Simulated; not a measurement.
HfN, response to strain

Start from HfN in the rock salt structure (space group Fm-3m, No. 225; a = 4.548 Å; relaxed with 0.1 eV smearing). Axes: x, y, z lie along the cube axes.

Strains are applied to the cell and any free atomic positions relax; under biaxial strain the out-of-plane vector relaxes too; under stress the whole cell relaxes.

Computed with PBE, no spin-orbit coupling.

Candidates:
(a) biaxial strain +1.01 %, plane normal [110], relaxed out of plane
(b) uniaxial stress, 2 GPa tension along x
(c) strain tensor (xx, yy, zz, yz, xz, xy) = (−0.70, −1.09, +0.28, +1.03, +1.44, −1.23) %
(d) isotropic strain +1.35 %

Notes on the quantities. energy relative to the base: free energy F.

Question: Order them by energy relative to the base, lowest first.

Answer: (b) uniaxial stress, 2 GPa tension along x (+0.3 meV/atom), (a) biaxial strain +1.01 %, plane normal [110], relaxed out of plane (+3.7 meV/atom), (c) strain tensor (xx, yy, zz, yz, xz, xy) = (−0.70, −1.09, +0.28, +1.03, +1.44, −1.23) % (+13 meV/atom), (d) isotropic strain +1.35 % (+15 meV/atom)

A biaxial case was relaxed in a doubled cell and then solved in the primitive one. Beyond what the load breaks, stability against distortions was not tested. The final runs are not spin-polarised. An odd electron count without spin: HfN.
